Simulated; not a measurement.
## Response to strain in Ir

Base system: Ir in the fcc (Cu type) structure (space group Fm-3m, No. 225; a = 3.871 Å; relaxed with 0.1 eV smearing). Axes: x, y, z lie along the cube axes.

Strains are applied to the cell and any free atomic positions relax; under biaxial strain the out-of-plane vector relaxes too; under stress the whole cell relaxes.

Level of theory: PBE, PAW, 420 eV (scalar-relativistic without spin-orbit coupling), earlier PAW set.

Notes on the quantities. pressure: mean of the normal stresses, compression positive; energy relative to the base: free energy F.

```tsv
variant	pressure	energy relative to the base	volume per atom	space group
base	0.0 GPa	0 meV/atom	14.50 Å³	Fm-3m (No. 225)
biaxial strain −0.74 %, plane normal [001], relaxed out of plane	3.2 GPa	+3.2 meV/atom	14.37 Å³	I4/mmm (No. 139)
isotropic strain +3.37 %	-26.6 GPa	?	16.02 Å³	Fm-3m (No. 225)
uniaxial strain ε_xx = −4.46 %	?	+58 meV/atom	13.86 Å³	I4/mmm (No. 139)
uniaxial strain ε_xx = −2.89 %	11.2 GPa	+23 meV/atom	14.09 Å³	I4/mmm (No. 139)
uniaxial strain ε_xx = +5.96 %	-16.6 GPa	+82 meV/atom	15.37 Å³	I4/mmm (No. 139)
uniaxial strain ε_zz = +3.14 %	-9.7 GPa	+24 meV/atom	14.96 Å³	I4/mmm (No. 139)
uniaxial stress, 3 GPa tension along x	–	+0.9 meV/atom	14.55 Å³	I4/mmm (No. 139)
tensor shear ε_xz = +0.53 %	0.1 GPa	+1.3 meV/atom	14.50 Å³	Immm (No. 71)
uniaxial stress, 8 GPa tension along x	–	+6.6 meV/atom	?	I4/mmm (No. 139)
```

What belongs in the blanks?


- isotropic strain +3.37 %, energy relative to the base: +140 meV/atom
- uniaxial strain ε_xx = −4.46 %, pressure: 18.2 GPa
- uniaxial stress, 8 GPa tension along x, volume per atom: 14.62 Å³

Stability under load was not tested beyond the relaxation. The final runs are not spin-polarised.
